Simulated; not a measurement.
Given:

```yaml
crystal:
  lattice:
    - [0.00000, 2.10042, 2.10379]
    - [2.10379, 0.00000, 2.10379]
    - [2.10379, 2.10042, 0.00000]
  atoms:
    - { symbol: O, position: [0.00000, 0.00000, 0.00000] }
    - { symbol: Mg, position: [0.50000, 0.50000, 0.50000] }
```

No spin polarisation.

The values are results of r2SCAN, scalar-relativistic without spin-orbit coupling, earlier PAW set, not measurements. k-mesh 13×13×13 (Γ-centred); smearing 0.05 eV (Fermi–Dirac).

### Question
Predict the pressure, electron mass and band gap.

### Answer
The pressure (mean of the normal stresses, compression positive) is 2.7 kbar and the electron mass (principal values) is 0.37 mₑ (at Γ). The band gap is 5.69 eV.

The cells carry an imposed strain or load. Masses are band curvatures over ±0.01 Å⁻¹ around the edge. One number stands for values within 4 % of each other. Stability against distortions was not tested. The cell was made from MgO in the rock salt structure (space group Fm-3m, No. 225) by this change: uniaxial strain ε_yy = −0.16 %.
